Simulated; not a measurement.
## Effect of x(S) = 0.5, 10 atoms, P4mm on PbTiO3

The parent structure is PbTiO3 in the cubic perovskite structure (space group Pm-3m, No. 221; a = 3.966 Å).

The other end (x = 1) is TiPbS3 in the cubic perovskite structure (space group Pm-3m, No. 221; a hypothetical phase, not in the database extracts checked): 21.76 Å³/atom, gap zero; this end may not be an ambient phase.

Perturbation: a fraction x = 0.5 of the O sites is given to S, ordered in a cell of 10 atoms (starting symmetry P4mm) and fully relaxed.

All numbers come from PBE, no SOC. Γ-centred 11×11×5 mesh, Fermi–Dirac width 0.05 eV, for the changed cell.

```json
[
 {"quantity": "volume per atom", "base": "12.48 Å³", "changed": "18.32 Å³", "shift": "+5.835 Å³"},
 {"quantity": "density", "base": "8.06 g/cm³", "changed": "5.93 g/cm³", "shift": "-2.13 g/cm³"},
 {"quantity": "shortest interatomic distance", "base": "1.983 Å", "changed": "1.764 Å", "shift": "-0.219 Å"},
 {"quantity": "band gap", "base": "1.66 eV", "changed": "zero", "shift": "–"},
 {"quantity": "mixing energy (to 0.01 eV only: unlike meshes or grids) (against an end that may be hypothetical)", "base": "–", "changed": "+0.05 eV/atom", "shift": "–"},
 {"quantity": "deviation of the volume from the linear (Vegard-type) interpolation", "base": "–", "changed": "+7.0 %", "shift": "–"}
]
```

Final structure:

```
CELL_PARAMETERS angstrom
      4.20114     0.00000     0.00000
      0.00000     4.20114     0.00000
      0.00000     0.00000    10.37717
ATOMIC_POSITIONS crystal
  Pb 0.00000 0.00000 0.96602
  Pb 0.00000 0.00000 0.42957
  Ti 0.50000 0.50000 0.28161
  Ti 0.50000 0.50000 0.65854
  O  0.00000 0.50000 0.30199
  S  0.00000 0.50000 0.75711
  S  0.50000 0.50000 0.05754
  O  0.50000 0.50000 0.48851
  O  0.50000 0.00000 0.30199
  S  0.50000 0.00000 0.75711
```

Cost of the whole job for the changed cell (relaxation, final SCF and bands): about 9 core-minutes (a rough figure).

These are small ordered cells, not random alloys; other orderings at the same x differ. With Pb present, leaving out spin-orbit coupling can change the band edges. Whether these cells are dynamically stable was not tested. No Hubbard U is applied, and correlation can decide whether such a compound is a metal. All final runs are without spin polarisation. Many cubic perovskites are stable only at high temperature; tilts and polar distortions were not tested. Under x(S) = 0.5, 10 atoms, P4mm the cell changed shape so far that it is another structure. This is not the structure that PbTiO3 has at room temperature and ambient pressure. The zero or small gap of Ti2Pb2S3O3 and TiPbS3 can change with the level of theory.
